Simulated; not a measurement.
Consider a (001) superlattice of 4 unit cells of LaScO3 and 4 of KNbO3 (both in the cubic perovskite type), in-plane lattice that of LaScO3; the cell holds La4O24Sc4K4Nb4 (LaScO3 and KNbO3 held in this type, which need not be the stable form; untilted, as the cell's symmetry holds it, where a distortion can lie lower; ending in P4mm with a mean c/a of 1.02, so no longer cubic).

Level of theory: PBE (plane waves to 420 eV, PAW). Spin–orbit coupling is left out; the runs are not spin-polarised. Its k-point mesh 9×9×1, Fermi–Dirac width 0.05 eV.

Problem. Predict its period.

Solution. The period is 33.24 Å and the in-plane lattice vector is 4.071 Å. The strain of bulk KNbO3 held on this lattice, in plane and along the normal is +1.10 %, then -0.41 %. The band offsets comes out as not given, since the middle of a layer isn't like its bulk (the averaged potential bends, or planes rumple or pair).
